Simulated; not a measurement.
**Step by step: energy of the reaction between neutral defects in Si (diamond, Fd-3m)**

Subject: the energy of the reaction between neutral defects in Si (diamond, Fd-3m). Reaction: cell B + 2 Si (diamond) → cell A. The sign is products less reactants.

A: a supercell of 64 sites of Si (diamond, Fd-3m) with two times N off the lattice sites (3 Si at 1.74–1.77 Å); the closest two of these centres are 2.5 Å apart; spin state with PBE: run without spin.

B: a supercell of 64 sites of Si (diamond, Fd-3m) with two times N on a Si site (3 Si at 1.86 Å); the closest two of these centres are 3.6 Å apart; spin state with PBE: run without spin.

Setting: static, neutral cells (PAW) whose structures rest at the PBE level. The program runs with its default PAW set. Other levels take these structures. The lattices are those relaxed with PBE, so at other levels the solids can be strained, which adds to the spread. Larger cells are relaxed from a start prepared with the learned potential CHGNet till forces fall under 0.03 eV/Å, which some starts already meet. A dispersion term (D3(BJ), or D4 for r2SCAN) was computed beside these levels and is taken off wherever the name lacks it. Cell A has symmetry C2/m and got no random move, so less symmetric positions, which may lie lower, weren't tried. Cell B has symmetry R-3m and got no random move, so less symmetric positions, which may lie lower, weren't tried.

Total energies of the cells in eV, at zero smearing width. They compare only within one column; the weights balance every element.

```json
[
 {"cell": "A: Si:2 N_i", "atoms": "66", "weight": "+1", "r2SCAN": "-41671.00186", "RPBE": "-41661.21404"},
 {"cell": "B: Si:2 N_Si", "atoms": "64", "weight": "−1", "r2SCAN": "-40390.50872", "RPBE": "-40382.14718"},
 {"cell": "Si (diamond)", "atoms": "64", "weight": "−1/32", "r2SCAN": "-40900.05066", "RPBE": "-40889.60060"}
]
```

r2SCAN: (-41671.00186) − (-40390.50872) − 1/32 × (-40900.05066) = -2.367 eV.

RPBE: (-41661.21404) − (-40382.14718) − 1/32 × (-40889.60060) = -1.267 eV.

What follows from the r2SCAN value: Per mole of the reaction as written, -2.367 eV × 96.485 = -228.4 kJ.
